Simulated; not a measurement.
A periodic model of amorphous germanium selenide (Ge$_{24}$Se$_{36}$): The frame is taken from the quench, at a set temperature of 300 K (mean kinetic temperature of the stretch 317 K), run with the CHGNet potential and a short-range wall. The volume is set by the preparation, not predicted. It is a model cell: composition and starting density were chosen by hand, and all elements were melted together. Levels lie close to the Fermi energy in this frame, and no moments were tried. The stretch lasted under a few ps.

```
Ge2Se3
1.0
   12.20275     0.00000     0.00000
    0.00000    12.20275     0.00000
    0.00000     0.00000    12.20275
Ge Se
24 36
Direct
  0.85863   0.76363   0.72889
  0.30987   0.52419   0.83288
  0.02433   0.72748   0.36282
  0.72301   0.58615   0.08430
  0.88982   0.09774   0.68340
  0.34452   0.87997   0.03081
  0.32808   0.77060   0.31639
  0.97833   0.99400   0.85388
  0.90247   0.26438   0.96384
  0.14304   0.49819   0.32766
  0.59643   0.46695   0.85377
  0.60006   0.55085   0.48016
  0.56765   0.99505   0.42353
  0.43896   0.37156   0.38396
  0.31931   0.89062   0.57323
  0.44675   0.27521   0.89980
  0.25788   0.18680   0.41833
  0.93097   0.45116   0.15620
  0.67409   0.88421   0.92533
  0.84810   0.97970   0.41350
  0.03656   0.28090   0.54391
  0.71195   0.36274   0.35678
  0.12668   0.76586   0.85337
  0.72354   0.00542   0.14793
  0.71476   0.06947   0.97159
  0.46678   0.83655   0.87526
  0.11601   0.59108   0.78507
  0.17286   0.86601   0.42340
  0.39659   0.92205   0.20722
  0.23297   0.32378   0.55454
  0.77538   0.33503   0.13870
  0.38325   0.03325   0.92877
  0.44202   0.75575   0.47567
  0.63580   0.80940   0.11164
  0.90321   0.64795   0.17365
  0.58886   0.10279   0.25155
  0.15175   0.93302   0.75842
  0.57323   0.34263   0.52829
  0.62084   0.28504   0.78884
  0.04083   0.34126   0.29953
  0.18822   0.74896   0.04112
  0.70452   0.89079   0.72964
  0.28601   0.32591   0.81550
  0.00999   0.10977   0.00696
  0.11925   0.58466   0.49510
  0.75876   0.58100   0.87654
  0.91240   0.31534   0.69670
  0.31246   0.26348   0.25421
  0.02215   0.06978   0.54270
  0.72829   0.08977   0.52087
  0.55113   0.48766   0.27673
  0.90665   0.02508   0.24223
  0.79119   0.53961   0.41679
  0.28364   0.60770   0.22985
  0.05108   0.39386   0.01090
  0.93660   0.80001   0.91822
  0.39822   0.06790   0.53861
  0.51065   0.43471   0.02525
  0.87067   0.80103   0.49948
  0.47628   0.57526   0.74449
```

Calculation: PBE-D3(BJ), scalar-relativistic without spin-orbit coupling, PAW (unnamed code default set, large-core Se) (plane waves to 420 eV). Sampling: one k-point at (1/4, 1/4, 1/4); Fermi-Dirac width 0.05 eV; no spin polarisation. One k-point is coarse where levels lie close to the Fermi energy, as here: forces can move by some tenths of an eV/Å on a denser mesh.

Q: What static pressure (without the ions' kinetic part) does the frame have on this sampling and cutoff?

A: 0.43 GPa

Q: Which atoms bear the largest forces, and how large is the r.m.s. force component?

A: Ge17 (2.38 eV/Å along [-0.46, -0.86, 0.24]), Ge7 (1.98 eV/Å along [-0.24, 0.57, 0.78]), Ge24 (1.85 eV/Å along [-0.17, -0.46, 0.87]), Ge16 (1.82 eV/Å along [0.43, -0.55, 0.72]), Ge20 (1.80 eV/Å along [0.19, -0.18, 0.97]), Se48 (1.75 eV/Å along [0.85, 0.34, -0.40]), Ge5 (1.58 eV/Å along [-0.67, 0.63, 0.38]), Ge9 (1.55 eV/Å along [-0.47, 0.70, -0.53]). The r.m.s. component is 0.63 eV/Å.
